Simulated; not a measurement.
Input and output of a self-consistent single point for black phosphorus (4 atoms in the cell; Cm only because one atom is moved off its site) (unnamed code).

Method: PBE, norm-conserving files (source: dft) (plane waves; the unnamed code).

The change in words: lattice scaled by 0.98; basis.ecutwfc: 420 eV → 1195 eV; hamiltonian.pseudopotentials: {kind: paw} (the program's default PAW files) → {kind: nc, source: dft}. Reference geometry:
```
P
1.0
    1.64672    -5.21380     0.00000
    1.64672     5.21380     0.00000
    0.00000     0.00000     4.35810
P
4
Cartesian
  1.64672   4.15331   4.05684
  1.64672   1.06049   1.82779
  1.64672  -1.06049   2.53031
  1.64672  -4.15331   0.35126
```

Reference input (self-consistent single point, DFT, PBE, plane waves, default PAW files): basis.ecutwfc = 420 eV; kpoints.mp_grid.grid = 8 8 6; hamiltonian.xc = pbe; hamiltonian.pseudopotentials = {kind: paw} (the program's default PAW files); scf.occupations.method = fermi_dirac; scf.occupations.width = 0.05 eV. This run's input differs from it in these lines:

Unnamed-code input:
```diff
@@ -2,5 +2,5 @@
   lattice:
-    - [1.646725, -5.213800, 0.000000]
-    - [1.646725, 5.213800, 0.000000]
-    - [0.000000, 0.000000, 4.358100]
+    - [1.613790, -5.109524, 0.000000]
+    - [1.613790, 5.109524, 0.000000]
+    - [0.000000, 0.000000, 4.270938]
   atoms:
@@ -11,3 +11,3 @@
 basis:
-  ecutwfc: 420.0
+  ecutwfc: 1195.0
 kpoints:
@@ -16,3 +16,3 @@
   xc: pbe
-  pseudopotentials: { kind: paw }
+  pseudopotentials: { kind: nc, source: dft }
 scf:
```

Log, with long lists cut:

```
SCF iter   1: F=—  HF=-753.673215 eV  |F-HF|=—  |Δ(HF+E_count)|=         —  Δρ=4.23e-2  dr2=8.59e-1  ethr=3.10e-3  ⟨swp⟩=7.6  Hψ=12465  notcnv=0
all-band conjugate gradients solve this SCF's bands
preconditioner: auto → Kerker (q_TF=auto, 2.212 Å⁻¹)
SCF iter   2: F=—  HF=-753.557197 eV  |F-HF|=—  |Δ(HF+E_count)|=   1.16e-1  Δρ=2.53e-2  dr2=3.29e-1  ethr=3.10e-3  ⟨swp⟩=1.0  Hψ=2508  notcnv=0
SCF iter   3: F=—  HF=-753.487466 eV  |F-HF|=—  |Δ(HF+E_count)|=   6.97e-2  Δρ=2.47e-3  dr2=2.61e-3  ethr=1.64e-3  ⟨swp⟩=3.3  Hψ=3134  notcnv=0
SCF iter   4: F=—  HF=-753.489272 eV  |F-HF|=—  |Δ(HF+E_count)|=   1.81e-3  Δρ=4.76e-4  dr2=2.06e-4  ethr=1.31e-5  ⟨swp⟩=2.1  Hψ=2998  notcnv=0
SCF iter   5: F=—  HF=-753.489356 eV  |F-HF|=—  |Δ(HF+E_count)|=   8.37e-5  Δρ=1.17e-4  dr2=1.12e-5  ethr=1.03e-6  ⟨swp⟩=2.8  Hψ=2734  notcnv=0
SCF iter   6: F=—  HF=-753.489333 eV  |F-HF|=—  |Δ(HF+E_count)|=   2.29e-5  Δρ=1.63e-5  dr2=1.66e-7  ethr=5.59e-8  ⟨swp⟩=2.4  Hψ=2758  notcnv=0
SCF iter   7: F=-753.489333 eV  HF=-753.489333 eV  |F-HF|=1.35e-8  |Δ(HF+E_count)|=   1.01e-7  Δρ=4.47e-6  dr2=2.75e-8  ethr=5.00e-10  ⟨swp⟩=7.8  Hψ=9684  notcnv=0
SCF 1 converged in 7 iterations: F = -753.489333 eV  dr2 = 2.75e-8
Free energy (F): -753.489333 eV
Internal energy: -753.486901 eV  (E = F + TS)
E sigma→0 (E₀):  -753.488117 eV
Entropy (-TS):   -0.002432 eV (-0.608 meV/atom)
Fermi energy:    8.620767 eV
--- Forces (eV/Å), atoms counted from 1 ---
  atom   1  P      0.00000000    -0.74176291    -0.18836617
  atom   2  P      0.00000000     0.71721244     0.63494504
  atom   3  P      0.00000000    -0.71492573     0.03590813
  atom   4  P      0.00000000     0.73947249    -0.48248867
--- Stress (GPa, compression-positive) ---
       10.000156       0.000000       0.000000
        0.000000       9.812915       0.673541
        0.000000       0.673541       7.229328
  P = ⅓ Tr σ = 9.0141 GPa (90.141 kbar)
  The stress holds the Pulay correction. Without it, at fixed plane waves, as pw.x and ABINIT print it: P = 9.0083 GPa
```

The run converged in 7 iterations. Against the reference run the pressure goes from 2.99 to 9.01 GPa and the largest force goes from 0.561 to 0.958 eV/Å.

The starting cell has typed, rounded lattice constants, without a prior relaxation at this level. Its lattice was rescaled by up to half a per cent. One atom was moved a little off its site on purpose. For this run, on top of that: lattice scaled by 0.98. The unnamed code's pressure includes its estimate of the finite-basis (Pulay) stress.

Cost on one core of a shared machine: roughly 40 s.
